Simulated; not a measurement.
A periodic model of amorphous Si34O74 on wurtzite GaN (0001): Atoms 1 to 96 are the crystal's; the lateral cell is the crystal's, and c was relaxed.

```xyz
204
Lattice="9.6554 0.0000 0.0000 0.0000 11.1491 0.0000 0.0000 0.0000 25.7332" Properties=species:S:1:pos:R:3 pbc="T T T"
Ga     9.6048     1.8986     0.9435
Ga     1.4427     4.4921     1.1766
Ga     9.2300     7.7337     1.1708
Ga     1.4234    10.2583     1.0018
Ga     3.1843     1.6309     0.9230
Ga     4.9757     4.7151     1.1003
Ga     3.3887     7.4694     1.1120
Ga     4.8336    10.2131     1.0467
Ga     6.3582     1.7942     0.9798
Ga     8.0645     4.5756     1.0280
Ga     6.3692     7.3605     1.1286
Ga     8.2767    10.5560    25.0810
Ga     1.5631     0.9671     3.6367
Ga     9.6145     3.7059     3.6725
Ga     1.5907     6.5314     3.7053
Ga     9.6522     9.3348     3.7170
Ga     4.8032     0.9386     3.6086
Ga     3.2100     3.7119     3.6619
Ga     4.8095     6.5078     3.7075
Ga     3.1943     9.3211     3.6701
Ga     8.0316     0.9550     3.6282
Ga     6.4282     3.7160     3.6631
Ga     8.0405     6.5008     3.7385
Ga     6.4223     9.3071     3.6798
Ga     9.6244     1.8979     6.3065
Ga     1.6038     4.6672     6.2946
Ga     0.0191     7.5040     6.3671
Ga     1.6058    10.3023     6.2864
Ga     3.1761     1.9051     6.2189
Ga     4.8117     4.6999     6.3196
Ga     3.2022     7.4761     6.3477
Ga     4.7868    10.2566     6.2792
Ga     6.4265     1.9159     6.2762
Ga     8.0384     4.6840     6.2687
Ga     6.4220     7.4988     6.2740
Ga     8.0163    10.3147     6.3353
Ga     1.5683     1.0152     8.9453
Ga     0.0032     3.7719     8.8499
Ga     1.6476     6.4843     9.0066
Ga     9.6328     9.4821     8.9263
Ga     4.7734     1.0097     8.6156
Ga     3.2597     3.7208     8.9425
Ga     4.8474     6.5851     8.9724
Ga     3.1200     9.3425     8.9540
Ga     8.0306     1.0795     9.0954
Ga     6.3842     3.8152     8.9390
Ga     8.0311     6.5757     8.7075
Ga     6.4199     9.3818     8.9241
N      1.5229     0.9385     0.1002
N      9.6291     3.7135     0.4067
N      2.1013     6.1048     0.1933
N      9.4010     9.4670     0.5652
N      4.7986     0.8623     0.4761
N      3.1962     3.7057     0.2436
N      4.8290     6.4616     0.4939
N      3.0792     9.3005     0.7196
N      8.0107     0.9638     0.4495
N      6.4339     3.6670     0.6076
N      8.0397     6.4671     0.3450
N      6.2270     9.0853     0.3911
N      9.6360     1.8710     2.9590
N      1.5920     4.6707     3.0669
N      9.6374     7.4567     3.0270
N      1.5848    10.2577     3.0000
N      3.1586     1.8793     2.9190
N      4.8014     4.6486     3.0574
N      3.1899     7.4405     3.0651
N      4.8160    10.2089     3.0479
N      6.4162     1.8695     3.0254
N      8.0341     4.6801     3.0482
N      6.4477     7.4263     3.0932
N      8.0435    10.2259     3.2210
N      1.5700     0.9880     5.5866
N      9.6433     3.7498     5.6345
N      1.5878     6.5462     5.6750
N      9.6410     9.3412     5.7012
N      4.8041     0.9726     5.6131
N      3.2135     3.7654     5.6133
N      4.8096     6.5544     5.6651
N      3.1888     9.3211     5.6422
N      8.0251     0.9954     5.6286
N      6.4183     3.7719     5.6463
N      8.0653     6.5670     5.6943
N      6.4171     9.3547     5.6726
N      9.6101     1.9272     8.2641
N      1.6306     4.6440     8.2517
N      0.0247     7.5260     8.4194
N      1.6000    10.3417     8.2032
N      3.1740     1.9051     8.1548
N      4.8051     4.7397     8.2828
N      3.2039     7.4707     8.3201
N      4.7654    10.2693     8.3017
N      6.3996     1.9408     8.2871
N      8.0477     4.7184     8.2305
N      6.4505     7.5233     8.2230
N      7.9913    10.3768     8.3243
Si     4.8128     3.0397    21.4868
Si     8.5039     0.1901    16.5779
Si     2.8491     0.1262    13.6171
Si     6.1287     8.9774    24.3968
Si     1.0615     1.9458    15.5184
Si     7.8607     8.5600    15.3838
Si     0.4388     8.5222    20.2665
Si     8.4611     5.8334    16.8733
Si     2.6537     2.4345    11.6051
Si     6.0844     2.0980    16.3680
Si     7.9224     3.2870    11.3943
Si     1.3017     0.5716    24.0310
Si     3.8129     6.7049    16.3465
Si     6.3503    11.0938    18.6190
Si     5.2277     8.3459    18.4856
Si     2.1125     4.7343    20.9724
Si     5.2325     3.5888    18.6609
Si     3.5377     3.5285    16.4194
Si     4.8956     8.8181    14.3147
Si     3.3577     9.4737    23.1145
Si     0.9164     4.8928    11.7402
Si     9.0447     7.3119    12.6403
Si     1.0745     7.1679    22.7269
Si     0.2025     2.3764    21.6494
Si     9.4936    11.1155    19.4718
Si     6.6313     5.9785    19.5316
Si     8.1205     6.5898    24.2902
Si     1.3776     6.3665    18.2965
Si     6.1419     7.8590    11.5134
Si     7.4116     4.3758    22.1775
Si     4.6111     0.2003    21.0411
Si     1.3251     9.5384    11.5446
Si     8.1550     3.5464    14.5856
Si     2.6318    10.1277    19.3996
O      2.7074     9.2339    10.7313
O      3.7235     3.4671    18.0534
O      6.2929     9.0087    15.1881
O      5.4154     8.1533    12.9365
O      3.3606     1.3854    12.6749
O      6.0372    11.1396    20.2293
O      0.3348     5.5234    17.3884
O      0.0556     5.7976    12.8119
O      6.3119     9.2790    10.7341
O      1.7208     5.7648    22.1941
O      6.8903    10.2980    23.8707
O      7.6287     5.7047    18.2844
O      2.3436     5.9322    24.7529
O      0.1657    10.2086    10.6042
O      6.0310     7.5195    19.6826
O      0.0355     7.0242    24.0084
O      4.0690    10.2486    14.1100
O      9.6487    10.8227    23.8772
O      6.2568     9.5589    18.0928
O      2.6421    10.8358    23.6821
O      1.9835     3.1419    16.1237
O      8.2997     4.9100    15.5307
O      5.4330     2.7029    20.0176
O      2.4731     6.9481    17.2499
O      8.0189     1.7591    10.8427
O      6.7787     2.9120    15.0665
O      8.7126     9.8466    15.9960
O      5.2997     5.1078    19.2500
O      3.5332     4.0432    21.3841
O      5.0399     7.2455    17.3050
O      3.7713     3.1347    10.6336
O      8.9951     9.7224    20.1464
O      7.1588     0.7962    16.0093
O      6.3813     3.2914    17.5461
O      2.0309     0.8267    14.8520
O      1.6090     1.5933    10.6835
O      3.1691     3.8804    24.7559
O      1.2569    10.7839    18.6745
O      3.7667     9.1209    18.7498
O      0.1846     1.0933    16.6405
O      8.5381     8.0356    14.0028
O      0.5316     7.6322    18.9202
O      2.2453     8.2636    23.0545
O      1.7508     5.8303    10.7300
O      6.6931     4.0728    10.7103
O      9.5612     1.1756    20.5419
O      3.8785     5.1042    15.9576
O      4.5292     1.5066    22.0319
O      1.0707     1.8333    22.9612
O      0.0485     7.6573    21.5618
O      8.1694     0.1983    18.3549
O      7.7158     7.2207    11.6488
O      5.2411     6.7610    10.7353
O      3.8985     7.7131    15.0523
O      1.8150     3.6763    12.3773
O      1.9104     9.2045    20.5500
O      4.5162     2.3764    15.8111
O      5.9212     3.7617    22.4390
O      7.9783     3.6749    12.9580
O      6.9640     7.6478    23.8590
O      7.3801     5.4268    20.9100
O      4.5234     8.8532    24.0731
O      8.1000     7.3680    16.4540
O      0.6330     8.1447    12.0475
O      8.4417     3.1002    22.0372
O      5.5385     0.9953    17.7494
O      9.5438     2.6590    14.6509
O      2.0659     5.5453    19.5482
O      9.3845     4.0747    10.7821
O      3.3862     0.3109    19.9473
O      1.0562     3.5065    20.8660
O      1.7018    10.4045    12.8653
O      7.8433     5.1791    23.5416
O      4.2617     9.9571    21.8331
```

Computed with PBE, scalar-relativistic without spin-orbit coupling (plane waves to 420 eV, PAW).

The film was packed at random, melted and quenched on the CHGNet potential while the crystal's atoms were held, annealed with the faces free, and all was then relaxed with DFT. O and N atoms were pushed apart under 1.9 Å during the dynamics, to hinder bonds among them. The hot cell started wider than the set density and was brought back towards it in steps. It is the lowest in DFT energy of 8 quenches. It is a model cell: composition and starting density were chosen by hand. No dispersion term was used.

Cut-offs for bonds: Ga-Ga 2.68 Å, Ga-N 2.36 Å, Ga-Si 2.56 Å, Ga-O 2.26 Å, N-N 1.70 Å, N-Si 2.18 Å, N-O 1.64 Å, Si-Si 2.60 Å, Si-O 2.02 Å, O-O 1.58 Å. Two cations that share two anions don't count as bonded, nor two that share one unless they lie closer than Ga-Ga 2.61 Å, Ga-Si 2.49 Å, Si-Si 2.38 Å.

### Question
Which bonds join crystal and film, and how many per nm² of interface (two interfaces a cell)?

### Answer
Ga-O: 12 (5.6 per nm²), N-Si: 3 (1.4 per nm²), N-O: 2 (0.9 per nm²).

### Question
Give the coordination and bond lengths of the film's atoms.

### Answer

```
Property                                                           Value
---------------------------------  -------------------------------------
Mean coordination of Si by anions             4.03 (33 with 4, 1 with 5)
Mean coordination of O              2.00 (2 with 1, 70 with 2, 2 with 3)
Mean Si-O bond                     1.647 Å (spread 0.040 Å, 134 counted)
Bond angle at Si                                mean 109.3°, spread 7.8°
Bond angle at O                                mean 137.9°, spread 15.6°
```

### Question
How many Si atoms have 0, 1, 2, 3 and 4 or more oxygen neighbours?

### Answer
3: 3, 4: 30, 5: 1.
